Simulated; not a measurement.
AlSb (F-43m), r2SCAN with spin-orbit coupling, rigid bands. Band gap 1.30 eV, N_c = 4.06e19 cm⁻³ and N_v = 1.25e19 cm⁻³ at 300 K, conductivity masses of 0.354 mₑ (electrons) and 0.392 mₑ (holes). Take k_BT = 0.02585 eV.

### Question
What thermal injection velocity √(2k_BT/πm) limits a ballistic channel?

### Answer
9.04e6 cm/s for electrons and 8.59e6 cm/s for holes, a ratio of √(m_h/m_e) = 1.05, for dilute carriers.

### Question
What built-in voltage has an abrupt junction with N_A = 1e17 and N_D = 1e18 cm⁻³, all dopants ionised?

### Answer
V_bi = E_g/e − (k_BT/e) ln(N_c N_v/(N_A N_D)) = 1.30 − 0.02585 × 8.53 = 1.08 V, for the computed gap.

### Question
A film of it is 2 nm thick. Estimate the confinement energies in an infinite well.

### Answer
ħ²π²/(2m t²) = 0.376 eV·nm²/(m/mₑ × t²) gives 266 meV for electrons and 240 meV for holes, so the gap would widen to about 1.81 eV. Finite barriers and nonparabolic bands lower this, and with several valleys or bands the heaviest mass along the normal sets the lowest level, not this average.

Rigid bands with the computed gap; masses take one relaxation time for all states.
